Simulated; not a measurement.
# GaN: band gap against strain

GaN (wurtzite, P6_3mc, 11.758 Å³/atom at rest, c along z) under a strain ε along a direction in the basal plane (axis x), the other axes held. PBE in a plane-wave DFT program (PAW, default set), 420 eV, 12×12×6 Γ-centred mesh, Fermi-Dirac smearing 0.05 eV; ions are relaxed within the symmetry of each cell. Gaps are the smallest over the k-mesh and a band path, without spin-orbit coupling; in all rows the valence edge lies at Γ and the conduction edge at Γ.

Here s stands for strain and Eg for gap.

| strain (%) | gap (eV) |
|---|---|
| 0.00 | 1.710 |
| 0.60 | 1.663 |
| 1.20 | 1.617 |
| 1.80 | 1.570 |
| 3.00 | ? |

Using a straight line, estimate the missing Eg at s = 3.00 from the other rows, showing the fit.

Means: s 0.90000, Eg 1.6400. About the means, the sum of products is -0.13980 and the sum of squares of s is 1.8000; the slope is their ratio. Least squares gives Eg = 1.7099 - 0.07767·s. Residuals (row less fit): 0.0001, -0.0003, 0.0003, -0.0001; standard error 0.0003 (degrees of freedom: 2). Over these rows the gap moves by -7.8 ± 0.02 eV per unit strain. At the withheld row, Eg = 1.7099 - 0.07767 × 3.0 = 1.4769 eV. The calculation gives 1.476 eV, 0.0009 eV below the prediction (0.4 % of the range of Eg in the table). The row lies outside the fitted rows, so this is an extrapolation. The fitted rows scatter only by rounding.

Rows are the converged runs of the series near zero and its far end; series whose fitted rows scatter by over a few per cent of the range, as at a crossing or softening among them, aren't shown in this form. Most that stay on the fit to the last digits aren't either.
